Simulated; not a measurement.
The parent structure is C in the graphite type structure (space group P6_3/mmc, No. 194; a = 2.458 Å, c = 6.565 Å; layered, stacked along the Cartesian z axis). Axes: x lies along a and z along c of the hexagonal cell.

Level of theory: PBEsol-D3(BJ), no spin-orbit coupling, earlier PAW set.

Strains are applied to the cell and any free atomic positions relax; under biaxial strain the out-of-plane vector relaxes too.

One change was made to it. Results:

```json
[
 {"quantity": "pressure (mean of the normal stresses, compression positive)", "base": "0.0 GPa", "after": "-33.9 GPa"},
 {"quantity": "band gap", "base": "zero", "after": "zero"}
]
```

Q: Which change produced these results?
(A) isotropic strain +1.20 %
(B) isotropic strain +0.59 %
(C) biaxial strain +4.90 %, plane normal [001], relaxed out of plane

A: C, biaxial strain +4.90 %, plane normal [001], relaxed out of plane. For comparison, the pressure in the other runs: isotropic strain +0.59 % gives -5.2 GPa; isotropic strain +1.20 % gives -10.1 GPa.

The k-mesh was 15 × 15 × 5, Γ-centred. Stability against distortions was not tested.
